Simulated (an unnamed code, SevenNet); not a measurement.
Voigt–Reuss–Hill shear modulus (GPa) of solids drawn from the class of intermetallic compounds, at two levels: the machine-learned potential SevenNet-0 (trained on PBE and PBE+U data), and r²SCAN (unnamed code, PAW).

| solid | SevenNet-0 | r²SCAN | shift (%) |
|---|---|---|---|
| CsCl-type CuZn | 13.6 | 41.6 | +206 |
| L1₀ (CuAu-type) TiAl | 23.8 | 78.0 | +228 |
| CsCl-type RuAl | 59.9 | 118 | +97 |
| fluorite AuAl₂ | 16.9 | 44.6 | +164 |
| L1₂ (Cu3Au-type) Pt₃Ti | 57.2 | 120 | +110 |
| L1₀ (CuAu-type) CuAu | 24.5 | 28.7 | +17.1 |
| fluorite PtAl₂ | 27.6 | 44.4 | +61 |
| CsCl-type PdIn | 10.5 | 33.9 | +223 |
| L1₂ (Cu3Au-type) Al₃Sc | 23.3 | 80.3 | +245 |

The shifts run from +17.1 % to +245 %, with a median of +164 %.

Over all 9 rows r²SCAN is the larger in 9.

The unnamed code's runs of these crystals have no spin polarisation. Meta-GGA and hybrid levels favour moments, which can bear on L1₀ (CuAu-type) TiAl, L1₂ (Cu3Au-type) Pt3Ti, fluorite PtAl2, CsCl-type PdIn, L1₂ (Cu3Au-type) Al3Sc.

Spin–orbit coupling is left out, also for the solids with elements from indium on (fluorite AuAl2, L1₂ (Cu3Au-type) Pt3Ti, L1₀ (CuAu-type) CuAu, fluorite PtAl2, CsCl-type PdIn); its size isn't shown.

Each level is taken at its own relaxed cell. The unnamed code's density-functional and Hartree–Fock values are scalar-relativistic unless marked +SOC, with PAW data made under PBE.
